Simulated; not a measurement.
We consider rutile NiF2, described by BLYP (PAW).

Run with plane-wave cutoff 520 eV, 8×8×12 k mesh (along the axes of the cell as run), Fermi–Dirac smearing 0.01 eV, spin-polarised with parallel moments, scalar-relativistic PAW data made under PBE.

Shape and atoms are relaxed at each volume.

Pressure at four volumes; x = ln(V/11.887 Å³). One pressure is withheld.

```csv
V (Å³/atom),x,P (GPa)
11.411,-0.0409,?
11.649,-0.0202,2.11
11.887,0.0000,0.00
12.362,0.0392,-3.49
```

Problem. Pass a parabola P(x) through the three rows shown, estimate the bulk modulus and its pressure derivative near zero pressure, and predict the withheld pressure.

Solution. Slopes between the rows: (0.00 − (2.11))/(0.0000 − (-0.0202)) = -104.46 and (-3.49 − (0.00))/(0.0392 − (0.0000)) = -89.03 GPa. Their difference over the span 0.0594 is c = 15.43/0.0594 = 259.8 GPa, so P(x) = 2.11 + (-104.46)(x − (-0.0202)) + 259.8 (x − (-0.0202))(x − (0.0000)). At the middle row B = −dP/dx = −[-104.46 + 259.8 × 0.0202] = 99.2 GPa, and B′ = dB/dP = 2c/B = 5.2. At x = -0.0409 the parabola gives 4.49 GPa; the run gives 4.50 GPa. The Birch–Murnaghan fit to the energies at all volumes has B0 = 98.9 GPa and B′ = 5.3.

Note: the magnetic order was assumed, not searched for or taken from measurement; the volume lies 7 % above that of the published cell; without U or exact exchange, gaps and moments of open d shells tend to come out too small; the bulk modulus comes from volumes at which shape and atoms were relaxed.
